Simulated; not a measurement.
**Fermi-surface data of Ag (Pm-3m)**

Here is the system:

```yaml
crystal:
  lattice:
    - [2.68536, 0.00000, 0.00000]
    - [0.00000, 2.68536, 0.00000]
    - [0.00000, 0.00000, 2.68536]
  atoms:
    - { symbol: Ag, position: [0.00000, 0.00000, 0.00000] }
```

The numbers are results of PBEsol, rigid bands (plane waves, PAW, scalar-relativistic), not measurements. How the cell was made: cell and atoms relaxed with PBEsol.

```
Quantity                                                           Value
------------------------------------  ----------------------------------
density of states at the Fermi level  0.257 states/(eV·cell), both spins
bare Sommerfeld coefficient                    0.61 mJ/(mol of atoms·K²)
Drude plasma energy                                               8.5 eV
root-mean-square Fermi velocity                                1.4e6 m/s
resistivity times τ                                     6.7 ×10⁻²² Ω·m·s
resistivity times mean free path                         9.9 ×10⁻¹⁶ Ω·m²
```

A metal at this level (no band gap); rigid bands, thermally averaged at 300 K, both spins. Spin-orbit coupling is left out. τ is one relaxation time for all states; the product of resistivity and mean free path takes one path for all states instead.

Ag (Pm-3m) is not the form stable at room temperature and pressure; it is a metastable, high-pressure, high- or low-temperature or hypothetical form.
